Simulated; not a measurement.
Run on ZnSnP2 (I-42d, 8 atoms in the cell): relaxation of cell and atoms.

Level of theory: PBE (plane waves, PAW).

```
ZnSnP2
1.0
   -2.85255     2.85255     5.71992
    2.85255    -2.85255     5.71992
    2.85255     2.85255    -5.71992
Zn Sn P
2 2 4
Direct
  0.75000   0.25000   0.50000
  0.00000   0.00000   0.00000
  0.25000   0.75000   0.50000
  0.50000   0.50000   0.00000
  0.37500   0.35362   0.47862
  0.64638   0.12500   0.02138
  0.87500   0.89638   0.52138
  0.10362   0.62500   0.97862
```

Reference input (self-consistent single point, DFT, PBE, plane waves, default PAW files): kpoints.mp_grid.grid = 4 4 4; hamiltonian.xc = pbe; hamiltonian.pseudopotentials = {kind: paw} (the program's default PAW files); scf.occupations.method = fixed. This run's input differs from it in these lines:

```diff
@@ -24,2 +24,4 @@
     method: fixed
+relax:
+  cell: {}
 output:
```

Log, with long lists cut:

```
   [... SCF lines of the steps left out ...]
relax step   1: F+E_penalty+E_count = -21710.88353376 eV  Δ(F+E_penalty+E_count) = +0.000e0 eV  max|allowed force component| = 3.694e-2 eV/Å  Δτ_max = 0.0000 Å  P = -0.076 GPa  Ω = 186.173 Å³  (7 SCF iters, dr2 threshold 1.00e-7 eV, accepted)
relax step   2: F+E_penalty+E_count = -21710.88390191 eV  Δ(F+E_penalty+E_count) = -3.682e-4 eV  max|allowed force component| = 6.112e-3 eV/Å  Δτ_max = 0.0033 Å  P = -0.061 GPa  Ω = 186.063 Å³  energy of the carried Pulay correction = +3.281e-5 eV  [...]
relax step   3: F+E_penalty+E_count = -21710.88401175 eV  Δ(F+E_penalty+E_count) = -1.098e-4 eV  max|allowed force component| = 3.001e-5 eV/Å  Δτ_max = 0.0010 Å  P = +0.002 GPa  Ω = 185.867 Å³  energy of the carried Pulay correction = +9.105e-5 eV  [...]
relax step   4: F+E_penalty+E_count = -21710.88392943 eV  Δ(F+E_penalty+E_count) = +8.233e-5 eV  max|allowed force component| = 1.885e-5 eV/Å  Δτ_max = 0.0000 Å  P = +0.002 GPa  Ω = 185.867 Å³  stress off target by 2.84e-3 GPa  SCF on the basis [...]
basis re-selected at this cell: Δ(F+E_penalty+E_count) = +8.233e-5 eV, ΔP = -0.000 GPa vs the last step
the relaxation is at rest under the 8 symmetry operations that the run kept from its start: a minimum is not shown …
Free energy (F): -21710.883929 eV
Internal energy: -21710.883929 eV  (E = F + TS)
E sigma→0 (E₀):  -21710.883929 eV
Fermi energy:    6.930941 eV
--- Forces (eV/Å), atoms counted from 1 ---
  atom   1  Zn     0.00000000     0.00000000    -0.00000000
  atom   2  Zn     0.00000000     0.00000000    -0.00000000
   [... lines left out ...]
  cell:  # Å, volume = 185.8669 Å³
   [... lines left out ...]
    - { symbol: Sn, position: [0.5000000000000001, 0.5000000000000001, 4.633258700296919e-20] }
    - { symbol: P, position: [0.375, 0.35287722033942714, 0.47787722033942714] }
    - { symbol: P, position: [0.6471227796605727, 0.1250000000000001, 0.0221227796605728] }
    - { symbol: P, position: [0.8750000000000001, 0.8971227796605729, 0.5221227796605727] }
    - { symbol: P, position: [0.10287722033942717, 0.625, 0.9778772203394274] }
```

The run converged. 

Summary of the result:
- Free energy E − TS (on the zero of these files): -21710.8839 eV
- Top of the valence band (on the code's own zero): 6.93 eV
- Gap on the k-point mesh: 0.68 eV
- Pressure: 0.00 GPa
- Final cell: a = b = c = 6.995 Å, α = β = 131.89°, γ = 70.40°
- Final volume per atom: 23.23 Å³
- Relaxation steps: 4

The starting cell comes from a database of computed structures (which also holds hypothetical and non-ambient phases and stackings), without a prior relaxation at this level. Its lattice was rescaled by a random factor within 2.5 % of one. The relaxation keeps the symmetry of its start, so its end need not be a minimum. The program's pressure includes its estimate of the finite-basis (Pulay) stress.

Cost on one core of a shared machine: roughly 50 s.

Keys are those of the program.
